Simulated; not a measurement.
Take Ba in the bcc (W type) structure (space group Im-3m, No. 229; relaxed with 0.1 eV smearing) as the base.

```
Ba
1.0
   -2.51206     2.51206     2.51206
    2.51206    -2.51206     2.51206
    2.51206     2.51206    -2.51206
Ba
1
Direct
  0.00000   0.00000   0.00000
```

Cartesian axes are those of the cell as printed.

All numbers come from PBE (PAW; 420 eV plane waves; without spin-orbit coupling).

Before the change:

* **Shortest interatomic distance**: 4.351 Å

The change: the cell is compressed by 0.50 % along z with no lateral relaxation; the atoms relax in the strained cell.

Question: What does the calculation give for the stress, energy relative to the base and shortest interatomic distance after the change?

Answer: The stress (xx, yy, zz, yz, xz, xy; compression positive) amounts to (0.0, 0.0, 0.1, 0.0, 0.0, 0.0) GPa; the energy hardly moves; the shortest interatomic distance falls by 0.007 Å (4.351 Å → 4.344 Å).

Whether these cells are dynamically stable was not tested.
